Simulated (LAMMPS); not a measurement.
Uniaxial tests with the axis varied; first case: a wire of CdS (wurtzite), 30 Å across along [001] of the orthorhombic cell (edges a, √3a and c of the hexagonal one), 2688 atoms, pulled at 1e+09 /s and 300 K to an engineering strain of 0.35.

Computed with classical MD, pair style sw, file CdTeZnSeHgS0.sw; code LAMMPS. The wire along 001 is stoichiometric, while those along 010 (Cd1391S1313) and 100 (Cd1298S1254) are cut with excess Cd. Bulk wurtzite is elastically isotropic in the basal plane, so the different moduli along 010 and 100 belong to these thin wires, not to the bulk crystal.

| axis | first peak stress | Young's modulus | strain at first peak |
|---|---|---|---|
| 001 | 14 GPa | 95 GPa | 0.20 |
| 010 | 11 GPa | 79 GPa | 0.19 |
| 100 | 12 GPa | 97 GPa | 0.23 |
